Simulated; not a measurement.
# SiC: energy against volume

SiC (zinc blende, F-43m, 10.502 Å³/atom at rest, cube axes along x, y and z) under an equal strain ε along all three axes. PBE in a plane-wave DFT program (PAW, default set), 420 eV, 13×13×13 Γ-centred mesh, Fermi-Dirac smearing 0.05 eV; ions are relaxed within the symmetry of each cell.

Here V stands for volume and E for E less E0.

```csv
volume (Å³/atom),E less E0 (meV/atom),pressure (GPa)
9.884,26.60,14.50
10.036,14.75,10.53
10.190,6.46,6.80
10.345,1.61,3.29
10.502,0.00,0.00
10.660,1.55,-3.09
10.820,6.11,-5.99
10.981,13.50,-8.70
11.144,23.68,-11.23
11.475,?,?
```

Taking the third-order Birch-Murnaghan form, a cubic in V^(-2/3) for E over the 9 complete rows: With u = V^(-2/3) - 0.209, the rows have u = 0.008126, 0.005928, 0.003757, 0.001626, -0.000478, -0.002544, -0.004584, -0.006587, -0.008565. Least squares gives E = 0.090 + 343.23·u + 360368·u² - 145304·u³. Residuals (row less fit): 0.003, -0.008, 0.002, 0.010, -0.008, -0.001, 0.007, -0.007, 0.002; standard error 0.008 (degrees of freedom: 5). Its minimum lies at u = -0.000476, so V0 = (0.208524)^(-3/2) = 10.50. There d²E/du² = 721200 and d³E/du³ = -871800, so B0 = (4/9) × 10.50^(-7/3) × 721200 × 0.160218 = 213 GPa (the last factor turns the table's units into GPa).

Question: What does the fit predict for E at V = 11.475, and how far is the calculated value from it?

Answer: u = -0.012439, so E = 0.090 + 343.23 × (-0.012439) + 360368 × (-0.012439)² - 145304 × (-0.012439)³ = 51.860 meV/atom. The calculation gives 51.74 meV/atom, 0.120 meV/atom below the prediction (0.2 % of the range of E in the table). The row lies outside the fitted rows, so this is an extrapolation. From the scatter of the fitted rows alone, a prediction at this place has a standard error of 0.033 meV/atom, so the miss is 3.6 times that. The volumes are rounded to three decimals, and this rounding accounts for a good part of both the scatter and the miss.

Other structures, which can take over under pressure, weren't tried. Rows are the converged runs of the series near zero and its far end; series whose fitted rows scatter by over a few per cent of the range, as at a crossing or softening among them, aren't shown in this form.
